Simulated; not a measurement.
Step 13 of a relaxation of a melt-quenched model of amorphous germanium selenide (Ge54Se108). It is a model cell: composition and starting density were chosen by hand, and all elements were melted together.

```yaml
crystal:
  lattice:
    - [16.61374, 0.22553, -0.16137]
    - [0.22553, 17.43758, -0.08762]
    - [-0.16137, -0.08762, 16.52114]
  atoms:
    - { symbol: Ge, position: [0.40771, 0.93474, 0.95927] }
    - { symbol: Ge, position: [0.80738, 0.05430, 0.60446] }
    - { symbol: Ge, position: [0.80924, 0.29170, 0.93889] }
    - { symbol: Ge, position: [0.60087, 0.84815, 0.93074] }
    - { symbol: Ge, position: [0.08119, 0.52593, 0.48362] }
    - { symbol: Ge, position: [0.67686, 0.11493, 0.96790] }
    - { symbol: Ge, position: [0.21029, 0.91636, 0.43947] }
    - { symbol: Ge, position: [0.16779, 0.58431, 0.06758] }
    - { symbol: Ge, position: [0.23300, 0.74287, 0.78842] }
    - { symbol: Ge, position: [0.40235, 0.28116, 0.63112] }
    - { symbol: Ge, position: [0.78038, 0.88619, 0.67074] }
    - { symbol: Ge, position: [0.91905, 0.13592, 0.22848] }
    - { symbol: Ge, position: [0.22035, 0.96935, 0.05559] }
    - { symbol: Ge, position: [0.05293, 0.51022, 0.89603] }
    - { symbol: Ge, position: [0.78202, 0.65295, 0.98535] }
    - { symbol: Ge, position: [0.80799, 0.72267, 0.35819] }
    - { symbol: Ge, position: [0.70387, 0.53031, 0.24272] }
    - { symbol: Ge, position: [0.81815, 0.42301, 0.77570] }
    - { symbol: Ge, position: [0.11942, 0.50950, 0.66425] }
    - { symbol: Ge, position: [0.47594, 0.62983, 0.60166] }
    - { symbol: Ge, position: [0.33543, 0.47842, 0.00015] }
    - { symbol: Ge, position: [0.84822, 0.18360, 0.42537] }
    - { symbol: Ge, position: [0.96349, 0.76986, 0.21115] }
    - { symbol: Ge, position: [0.63345, 0.73115, 0.29028] }
    - { symbol: Ge, position: [0.55672, 0.32457, 0.24096] }
    - { symbol: Ge, position: [0.31507, 0.28484, 0.82721] }
    - { symbol: Ge, position: [0.39987, 0.72721, 0.22989] }
    - { symbol: Ge, position: [0.76536, 0.41260, 0.56988] }
    - { symbol: Ge, position: [0.36785, 0.08187, 0.53589] }
    - { symbol: Ge, position: [0.97858, 0.60132, 0.34970] }
    - { symbol: Ge, position: [0.53118, 0.08852, 0.45405] }
    - { symbol: Ge, position: [0.53926, 0.41627, 0.61949] }
    - { symbol: Ge, position: [0.21334, 0.26368, 0.21980] }
    - { symbol: Ge, position: [0.12678, 0.76042, 0.52837] }
    - { symbol: Ge, position: [0.96221, 0.89321, 0.62059] }
    - { symbol: Ge, position: [0.06907, 0.15729, 0.37142] }
    - { symbol: Ge, position: [0.03527, 0.05869, 0.70957] }
    - { symbol: Ge, position: [0.34260, 0.88566, 0.64391] }
    - { symbol: Ge, position: [0.54226, 0.92724, 0.29839] }
    - { symbol: Ge, position: [0.43911, 0.28613, 0.40111] }
    - { symbol: Ge, position: [0.43811, 0.54414, 0.78030] }
    - { symbol: Ge, position: [0.08013, 0.14140, 0.86321] }
    - { symbol: Ge, position: [0.41180, 0.79276, 0.46645] }
    - { symbol: Ge, position: [0.42695, 0.90901, 0.10754] }
    - { symbol: Ge, position: [0.75209, 0.73280, 0.79723] }
    - { symbol: Ge, position: [0.03594, 0.72082, 0.72082] }
    - { symbol: Ge, position: [0.46789, 0.19493, 0.90632] }
    - { symbol: Ge, position: [0.76615, 0.38519, 0.32387] }
    - { symbol: Ge, position: [0.42269, 0.26269, 0.11377] }
    - { symbol: Ge, position: [0.76253, 0.95667, 0.02852] }
    - { symbol: Ge, position: [0.28040, 0.55778, 0.21770] }
    - { symbol: Ge, position: [0.17226, 0.77730, 0.09312] }
    - { symbol: Ge, position: [0.80414, 0.47377, 0.01449] }
    - { symbol: Ge, position: [0.01297, 0.12625, 0.03982] }
    - { symbol: Se, position: [0.05367, 0.25128, 0.11446] }
    - { symbol: Se, position: [0.15543, 0.45319, 0.78512] }
    - { symbol: Se, position: [0.66106, 0.03709, 0.08888] }
    - { symbol: Se, position: [0.03273, 0.06110, 0.27523] }
    - { symbol: Se, position: [0.15363, 0.64624, 0.68131] }
    - { symbol: Se, position: [0.12477, 0.88487, 0.00103] }
    - { symbol: Se, position: [0.35665, 0.43841, 0.22970] }
    - { symbol: Se, position: [0.17824, 0.46425, 0.99885] }
    - { symbol: Se, position: [0.89599, 0.93471, 0.09040] }
    - { symbol: Se, position: [0.71990, 0.82411, 0.01461] }
    - { symbol: Se, position: [0.76141, 0.75144, 0.65064] }
    - { symbol: Se, position: [0.94910, 0.63023, 0.21153] }
    - { symbol: Se, position: [0.64962, 0.83335, 0.79528] }
    - { symbol: Se, position: [0.75417, 0.67337, 0.22962] }
    - { symbol: Se, position: [0.69706, 0.29314, 0.23872] }
    - { symbol: Se, position: [0.26956, 0.78915, 0.42688] }
    - { symbol: Se, position: [0.49835, 0.06771, 0.59658] }
    - { symbol: Se, position: [0.94792, 0.17270, 0.91336] }
    - { symbol: Se, position: [0.26571, 0.12970, 0.21728] }
    - { symbol: Se, position: [0.50187, 0.75115, 0.96395] }
    - { symbol: Se, position: [0.61981, 0.98786, 0.40248] }
    - { symbol: Se, position: [0.90298, 0.90847, 0.74984] }
    - { symbol: Se, position: [0.48255, 0.00889, 0.19647] }
    - { symbol: Se, position: [0.31773, 0.64246, 0.32169] }
    - { symbol: Se, position: [0.27676, 0.36251, 0.31041] }
    - { symbol: Se, position: [0.74161, 0.14307, 0.51458] }
    - { symbol: Se, position: [0.42457, 0.32869, 0.91569] }
    - { symbol: Se, position: [0.97941, 0.15903, 0.48578] }
    - { symbol: Se, position: [0.19159, 0.10267, 0.43131] }
    - { symbol: Se, position: [0.31352, 0.61414, 0.08469] }
    - { symbol: Se, position: [0.32893, 0.94721, 0.77121] }
    - { symbol: Se, position: [0.53216, 0.25363, 0.67714] }
    - { symbol: Se, position: [0.16035, 0.08794, 0.11218] }
    - { symbol: Se, position: [0.47039, 0.21255, 0.24432] }
    - { symbol: Se, position: [0.90638, 0.56306, 0.99787] }
    - { symbol: Se, position: [0.53534, 0.97270, 0.91127] }
    - { symbol: Se, position: [0.26175, 0.98618, 0.57268] }
    - { symbol: Se, position: [0.32309, 0.54252, 0.86558] }
    - { symbol: Se, position: [0.52003, 0.39623, 0.35633] }
    - { symbol: Se, position: [0.94461, 0.65125, 0.80240] }
    - { symbol: Se, position: [0.86875, 0.62410, 0.43772] }
    - { symbol: Se, position: [0.10062, 0.82343, 0.78347] }
    - { symbol: Se, position: [0.42430, 0.85243, 0.33219] }
    - { symbol: Se, position: [0.87949, 0.10036, 0.09521] }
    - { symbol: Se, position: [0.37590, 0.83915, 0.85385] }
    - { symbol: Se, position: [0.22716, 0.00845, 0.33249] }
    - { symbol: Se, position: [0.29993, 0.19405, 0.58494] }
    - { symbol: Se, position: [0.06864, 0.00370, 0.83819] }
    - { symbol: Se, position: [0.68430, 0.74446, 0.42835] }
    - { symbol: Se, position: [0.69562, 0.99958, 0.67490] }
    - { symbol: Se, position: [0.90251, 0.79313, 0.07983] }
    - { symbol: Se, position: [0.84077, 0.35621, 0.07214] }
    - { symbol: Se, position: [0.36309, 0.15459, 0.81253] }
    - { symbol: Se, position: [0.88065, 0.75507, 0.87219] }
    - { symbol: Se, position: [0.07582, 0.87189, 0.44098] }
    - { symbol: Se, position: [0.99301, 0.37931, 0.90855] }
    - { symbol: Se, position: [0.30553, 0.35583, 0.70560] }
    - { symbol: Se, position: [0.30344, 0.02983, 0.95584] }
    - { symbol: Se, position: [0.52559, 0.64911, 0.27013] }
    - { symbol: Se, position: [0.53151, 0.64981, 0.80078] }
    - { symbol: Se, position: [0.10477, 0.64769, 0.41544] }
    - { symbol: Se, position: [0.36441, 0.56469, 0.65523] }
    - { symbol: Se, position: [0.86415, 0.31415, 0.60914] }
    - { symbol: Se, position: [0.27559, 0.76886, 0.64049] }
    - { symbol: Se, position: [0.64671, 0.85578, 0.23249] }
    - { symbol: Se, position: [0.97515, 0.75839, 0.58537] }
    - { symbol: Se, position: [0.76714, 0.51127, 0.67381] }
    - { symbol: Se, position: [0.69350, 0.54998, 0.05900] }
    - { symbol: Se, position: [0.89111, 0.82732, 0.32560] }
    - { symbol: Se, position: [0.10222, 0.17928, 0.72554] }
    - { symbol: Se, position: [0.51523, 0.36673, 0.10615] }
    - { symbol: Se, position: [0.64560, 0.34084, 0.55412] }
    - { symbol: Se, position: [0.39948, 0.07324, 0.39573] }
    - { symbol: Se, position: [0.01733, 0.46832, 0.36800] }
    - { symbol: Se, position: [0.96339, 0.42664, 0.77698] }
    - { symbol: Se, position: [0.77237, 0.02580, 0.90396] }
    - { symbol: Se, position: [0.13840, 0.55019, 0.20434] }
    - { symbol: Se, position: [0.80553, 0.11284, 0.30990] }
    - { symbol: Se, position: [0.08969, 0.68213, 0.00715] }
    - { symbol: Se, position: [0.95364, 0.26825, 0.21487] }
    - { symbol: Se, position: [0.84069, 0.46541, 0.23627] }
    - { symbol: Se, position: [0.11999, 0.28087, 0.33861] }
    - { symbol: Se, position: [0.50260, 0.73514, 0.69141] }
    - { symbol: Se, position: [0.72536, 0.60849, 0.84448] }
    - { symbol: Se, position: [0.86882, 0.31821, 0.40458] }
    - { symbol: Se, position: [0.47009, 0.66770, 0.46299] }
    - { symbol: Se, position: [0.06743, 0.97734, 0.59476] }
    - { symbol: Se, position: [0.42039, 0.38273, 0.53307] }
    - { symbol: Se, position: [0.09656, 0.80695, 0.22610] }
    - { symbol: Se, position: [0.17743, 0.19222, 0.96232] }
    - { symbol: Se, position: [0.84252, 0.92641, 0.53658] }
    - { symbol: Se, position: [0.70006, 0.48454, 0.39749] }
    - { symbol: Se, position: [0.90454, 0.12244, 0.68235] }
    - { symbol: Se, position: [0.29383, 0.90204, 0.16405] }
    - { symbol: Se, position: [0.46546, 0.87900, 0.56570] }
    - { symbol: Se, position: [0.79526, 0.29306, 0.73173] }
    - { symbol: Se, position: [0.99007, 0.53072, 0.59674] }
    - { symbol: Se, position: [0.47157, 0.14999, 0.04195] }
    - { symbol: Se, position: [0.19746, 0.47053, 0.54859] }
    - { symbol: Se, position: [0.58951, 0.14607, 0.84820] }
    - { symbol: Se, position: [0.73092, 0.42981, 0.88983] }
    - { symbol: Se, position: [0.28300, 0.29667, 0.08634] }
    - { symbol: Se, position: [0.51394, 0.42387, 0.76347] }
    - { symbol: Se, position: [0.71178, 0.23263, 0.02809] }
    - { symbol: Se, position: [0.17988, 0.30267, 0.87502] }
    - { symbol: Se, position: [0.51930, 0.79969, 0.10225] }
    - { symbol: Se, position: [0.58067, 0.54100, 0.56751] }
    - { symbol: Se, position: [0.57520, 0.21224, 0.42589] }
```

All values below come from PBE, scalar-relativistic without spin-orbit coupling, PAW (unnamed code default set, large-core Se) (plane waves to 420 eV). Sampling: the zone centre alone; Fermi-Dirac width 0.05 eV; no spin polarisation.

Problem. Give the forces on the atoms.

Solution. 
| atom | Fx | Fy | Fz |
|---|---|---|---|
| Ge1 | 0.05 | -0.05 | -0.04 |
| Ge2 | 0.01 | 0.02 | -0.03 |
| Ge3 | -0.05 | 0.01 | -0.05 |
| Ge4 | 0.00 | 0.00 | -0.04 |
| Ge5 | -0.01 | -0.05 | -0.01 |
| Ge6 | -0.03 | 0.03 | -0.01 |
| Ge7 | 0.02 | -0.02 | 0.02 |
| Ge8 | -0.03 | 0.06 | 0.02 |
| Ge9 | 0.00 | -0.02 | -0.04 |
| Ge10 | 0.09 | 0.01 | 0.00 |
| Ge11 | 0.05 | -0.01 | -0.03 |
| Ge12 | 0.03 | -0.05 | 0.05 |
| Ge13 | 0.04 | -0.04 | -0.02 |
| Ge14 | 0.04 | -0.03 | -0.07 |
| Ge15 | 0.01 | 0.04 | 0.00 |
| Ge16 | 0.03 | 0.00 | 0.05 |
| Ge17 | 0.10 | 0.06 | -0.10 |
| Ge18 | -0.04 | -0.03 | -0.17 |
| Ge19 | -0.02 | 0.02 | -0.05 |
| Ge20 | -0.05 | 0.08 | -0.02 |
| Ge21 | -0.01 | -0.03 | 0.01 |
| Ge22 | 0.04 | 0.01 | 0.03 |
| Ge23 | 0.00 | -0.01 | -0.02 |
| Ge24 | 0.02 | 0.00 | 0.01 |
| Ge25 | -0.07 | 0.00 | -0.03 |
| Ge26 | 0.02 | -0.03 | 0.01 |
| Ge27 | 0.01 | -0.05 | 0.00 |
| Ge28 | -0.24 | 0.06 | -0.36 |
| Ge29 | 0.03 | 0.01 | 0.01 |
| Ge30 | 0.03 | -0.05 | -0.03 |
| Ge31 | 0.00 | 0.02 | -0.02 |
| Ge32 | 0.14 | 0.20 | -0.19 |
| Ge33 | -0.16 | -0.01 | -0.10 |
| Ge34 | -0.03 | -0.02 | -0.09 |
| Ge35 | 0.06 | 0.00 | -0.02 |
| Ge36 | 0.01 | 0.08 | 0.05 |
| Ge37 | -0.01 | 0.03 | 0.00 |
| Ge38 | -0.07 | -0.07 | -0.08 |
| Ge39 | 0.03 | 0.00 | 0.01 |
| Ge40 | 0.02 | -0.02 | 0.01 |
| Ge41 | -0.06 | 0.01 | 0.05 |
| Ge42 | -0.02 | -0.03 | 0.03 |
| Ge43 | -0.02 | 0.04 | -0.13 |
| Ge44 | 0.03 | -0.02 | 0.00 |
| Ge45 | 0.04 | 0.00 | 0.08 |
| Ge46 | 0.01 | -0.01 | -0.04 |
| Ge47 | 0.00 | 0.02 | 0.01 |
| Ge48 | 0.03 | -0.11 | -0.03 |
| Ge49 | -0.07 | -0.01 | -0.01 |
| Ge50 | 0.00 | -0.02 | 0.00 |
| Ge51 | 0.02 | 0.03 | -0.02 |
| Ge52 | 0.00 | 0.01 | 0.05 |
| Ge53 | 0.05 | 0.04 | -0.07 |
| Ge54 | -0.04 | -0.10 | -0.07 |
| Se55 | 0.03 | 0.07 | 0.13 |
| Se56 | -0.02 | -0.02 | 0.05 |
| Se57 | 0.01 | 0.03 | -0.02 |
| Se58 | 0.01 | 0.00 | -0.03 |
| Se59 | 0.00 | 0.04 | -0.01 |
| Se60 | 0.02 | 0.01 | 0.01 |
| Se61 | 0.00 | -0.05 | -0.03 |
| Se62 | 0.04 | -0.06 | -0.06 |
| Se63 | -0.02 | -0.03 | -0.01 |
| Se64 | -0.02 | 0.03 | 0.01 |
| Se65 | -0.01 | 0.04 | -0.02 |
| Se66 | 0.00 | 0.02 | 0.01 |
| Se67 | -0.02 | 0.01 | 0.03 |
| Se68 | 0.01 | -0.03 | -0.01 |
| Se69 | 0.06 | 0.02 | 0.01 |
| Se70 | 0.00 | -0.03 | 0.03 |
| Se71 | -0.01 | -0.02 | -0.03 |
| Se72 | -0.02 | 0.06 | 0.02 |
| Se73 | -0.07 | -0.05 | -0.08 |
| Se74 | 0.00 | 0.01 | 0.01 |
| Se75 | 0.00 | 0.00 | -0.02 |
| Se76 | -0.04 | 0.05 | 0.00 |
| Se77 | 0.00 | -0.01 | -0.01 |
| Se78 | 0.08 | -0.07 | 0.00 |
| Se79 | -0.07 | -0.04 | 0.02 |
| Se80 | -0.02 | -0.01 | 0.00 |
| Se81 | 0.03 | -0.02 | -0.03 |
| Se82 | -0.04 | -0.04 | -0.01 |
| Se83 | 0.01 | -0.01 | -0.02 |
| Se84 | -0.03 | -0.01 | 0.04 |
| Se85 | 0.03 | 0.07 | 0.02 |
| Se86 | -0.03 | -0.09 | 0.05 |
| Se87 | 0.08 | 0.01 | 0.09 |
| Se88 | 0.02 | 0.02 | 0.01 |
| Se89 | -0.06 | 0.05 | -0.02 |
| Se90 | 0.01 | 0.01 | 0.02 |
| Se91 | 0.01 | -0.02 | 0.00 |
| Se92 | 0.04 | 0.03 | -0.02 |
| Se93 | 0.00 | 0.01 | -0.01 |
| Se94 | -0.09 | 0.04 | 0.09 |
| Se95 | 0.00 | 0.05 | 0.03 |
| Se96 | 0.04 | 0.01 | 0.12 |
| Se97 | -0.02 | -0.03 | 0.03 |
| Se98 | 0.00 | 0.03 | 0.02 |
| Se99 | 0.02 | 0.00 | 0.04 |
| Se100 | -0.04 | 0.04 | -0.03 |
| Se101 | 0.01 | 0.00 | -0.01 |
| Se102 | -0.02 | 0.00 | 0.01 |
| Se103 | -0.01 | 0.00 | -0.01 |
| Se104 | -0.02 | -0.09 | 0.02 |
| Se105 | 0.00 | 0.03 | 0.04 |
| Se106 | 0.10 | -0.05 | 0.02 |
| Se107 | 0.00 | -0.01 | 0.00 |
| Se108 | -0.05 | -0.13 | -0.06 |
| Se109 | 0.01 | 0.02 | 0.04 |
| Se110 | 0.01 | 0.06 | -0.06 |
| Se111 | -0.02 | -0.01 | 0.00 |
| Se112 | -0.04 | 0.02 | 0.02 |
| Se113 | -0.02 | -0.02 | 0.00 |
| Se114 | 0.01 | 0.00 | -0.07 |
| Se115 | -0.03 | 0.01 | -0.07 |
| Se116 | -0.01 | 0.01 | -0.02 |
| Se117 | -0.07 | -0.05 | 0.08 |
| Se118 | 0.12 | 0.10 | 0.09 |
| Se119 | 0.00 | 0.00 | -0.01 |
| Se120 | 0.00 | 0.04 | 0.03 |
| Se121 | -0.01 | 0.00 | 0.10 |
| Se122 | -0.10 | -0.08 | 0.10 |
| Se123 | 0.00 | -0.01 | 0.01 |
| Se124 | -0.01 | 0.01 | 0.00 |
| Se125 | 0.01 | 0.01 | 0.01 |
| Se126 | -0.08 | 0.07 | 0.43 |
| Se127 | 0.02 | -0.03 | -0.02 |
| Se128 | -0.04 | -0.01 | 0.01 |
| Se129 | -0.05 | 0.03 | 0.02 |
| Se130 | 0.03 | 0.01 | 0.01 |
| Se131 | -0.01 | 0.02 | 0.02 |
| Se132 | -0.01 | 0.01 | -0.01 |
| Se133 | 0.00 | -0.04 | 0.02 |
| Se134 | 0.08 | 0.05 | -0.04 |
| Se135 | -0.02 | 0.04 | 0.01 |
| Se136 | -0.14 | -0.07 | 0.09 |
| Se137 | -0.03 | 0.00 | 0.01 |
| Se138 | 0.01 | 0.04 | 0.06 |
| Se139 | 0.04 | -0.03 | -0.02 |
| Se140 | 0.01 | -0.02 | 0.04 |
| Se141 | 0.02 | 0.01 | 0.04 |
| Se142 | 0.00 | 0.01 | 0.02 |
| Se143 | 0.02 | 0.02 | -0.01 |
| Se144 | 0.03 | 0.04 | 0.05 |
| Se145 | 0.00 | -0.01 | 0.00 |
| Se146 | 0.02 | -0.04 | 0.18 |
| Se147 | -0.02 | 0.01 | 0.04 |
| Se148 | -0.03 | 0.01 | -0.02 |
| Se149 | -0.02 | -0.04 | 0.01 |
| Se150 | 0.14 | 0.07 | -0.08 |
| Se151 | 0.01 | 0.01 | 0.01 |
| Se152 | 0.02 | 0.00 | 0.00 |
| Se153 | -0.01 | 0.00 | -0.03 |
| Se154 | 0.04 | -0.02 | 0.00 |
| Se155 | -0.02 | 0.02 | 0.08 |
| Se156 | 0.11 | -0.01 | -0.08 |
| Se157 | 0.00 | -0.06 | -0.08 |
| Se158 | 0.03 | -0.01 | 0.00 |
| Se159 | 0.03 | -0.01 | -0.02 |
| Se160 | 0.00 | -0.01 | 0.02 |
| Se161 | -0.01 | -0.03 | 0.03 |
| Se162 | -0.01 | 0.00 | 0.00 |
(forces in eV/Å)
